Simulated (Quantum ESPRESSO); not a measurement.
**Equation of state of zinc-blende InAs (space group 216): energy against volume (Quantum ESPRESSO, PBE)**

```
InAs
1.0
    0.00000     2.97612     2.97612
    2.97612     0.00000     2.97612
    2.97612     2.97612     0.00000
In As
1 1
Cartesian
  0.00000   0.00000   0.00000
  4.46419   4.46419   4.46419
```

Method of the run: PBE, GBRV 1.5 ultrasoft (PBE) pseudopotentials (plane waves; Quantum ESPRESSO). Settings: ecutwfc = 52 Ry; ecutrho = 260 Ry; occupations = smearing; smearing = fermi-dirac; degauss = 0.000734986 Ry; potentials = {In: in_pbe_v1.4.uspp.F.UPF, As: as_pbe_v1.uspp.F.UPF}; K_POINTS = automatic 9 9 9 0 0 0; conv_thr = 1e-10 Ry; mixing_beta = 0.5. The cell above is the first row's. The rows scale it uniformly. In all rows fractional positions and the k mesh are held. E is the free energy at the stated smearing, counted from the lowest row.

```csv
V (Å^3/atom),E (meV/atom)
26.360,?
26.933,45.17
27.507,26.92
28.080,13.80
28.653,5.25
29.226,0.80
29.799,0.00
30.372,2.46
30.945,7.84
```

The 8 complete rows are fitted with the third-order Birch-Murnaghan form, a cubic in V^(-2/3), E against V. With u = V^(-2/3) - 0.1062, the rows have u = 0.0050953, 0.0035416, 0.0020435, 0.0005956, -0.0008049, -0.0021604, -0.0034730, -0.0047451. Least squares gives E = 2.909 + 3379.5·u + 947415·u² + 3392064·u³. Residuals (row less fit): -0.004, 0.008, 0.000, -0.009, -0.001, 0.004, 0.003, -0.002; standard error 0.007 (degrees of freedom: 4). Its minimum lies at u = -0.0018010, so V0 = (0.1043990)^(-3/2) = 29.65. There d²E/du² = 1858000 and d³E/du³ = 2.035e7, so B0 = (4/9) × 29.65^(-7/3) × 1858000 × 0.160218 = 48.6 GPa (the last factor turns the table's units into GPa), and B0' = 4 + (2/3) × 0.1043990 × (2.035e7)/1858000 = 4.8. The program's pressures in the fitted runs (not shown) pass through zero at V = 29.64, 0.02 % from this V0.

**Question.** Predict the withheld E at V = 26.360 from the fit, and compare with the calculation.

**Answer.** u = 0.0067024, so E = 2.909 + 3379.5 × 0.0067024 + 947415 × 0.0067024² + 3392064 × 0.0067024³ = 69.141 meV/atom. The calculation gives 69.10 meV/atom, 0.041 meV/atom below the prediction (0.1 % of the range of E in the table). The row lies outside the fitted rows, so this is an extrapolation. From the scatter of the fitted rows alone, a prediction at this place has a standard error of 0.020 meV/atom, so the miss is 2.0 times that.

Carrying the step between the two nearest rows on in a straight line would have given 63.39, off by 5.71; series whose last step already gives the withheld value aren't shown. The scan was laid around a cell of about the measured size, scaled by a guess for this functional. The runs keep the symmetry of the cell, so they don't test it for distortions. Cutoffs and mesh are single choices, not tested for convergence of this quantity. PBE leaves InAs without a gap near its equilibrium volume, and compression tends to open one, which can add small deviations from a smooth curve on a fixed k mesh. Series with a scatter that would blur these digits are not shown. Nor are scans whose minimum lies at an end fitted in this form.
